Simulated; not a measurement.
Start from GaN in the wurtzite structure (space group P6_3mc, No. 186; a = 3.2186 Å, c = 5.2435 Å).

(Cell as relaxed with PBE.)

Levels (PAW, earlier PAW set): PBE (420 eV, no spin-orbit coupling); PBEsol (420 eV, no spin-orbit coupling).

Each level relaxes its own structure.

```json
[
 {"base": "volume per atom", "PBE": "11.76 Å³", "PBEsol": "11.37 Å³"},
 {"base": "lattice parameter a", "PBE": "3.219 Å", "PBEsol": "3.183 Å"},
 {"base": "band gap", "PBE": "1.71 eV", "PBEsol": "1.88 eV"}
]
```

One thing is altered: a hydrostatic pressure of 4.2 GPa.

```csv
quantity,PBE,PBEsol
volume per atom,11.49 Å³,11.13 Å³
electron mass,"0.15 mₑ along c, 0.17 mₑ across (at Γ)","0.17 mₑ along c, 0.18 mₑ across (at Γ)"
mean gap deformation potential ΔEg/Δln V,-6.6 eV,-6.6 eV
```

PBE's volume per atom lies 0.36 Å³ above PBEsol's (3.2 %); the two agree on the mean gap deformation potential ΔEg/Δln V. Neither level is exact; PBEsol is the comparison here, not a measurement.

Load acts through the strain it causes; cell and atoms are relaxed under it. Effective masses come from finite differences of ±0.01 Å⁻¹. Stability against distortions was not tested. Denser phases were not computed; wurtzite GaN turns to rock salt only at pressures far above 4.2 GPa.
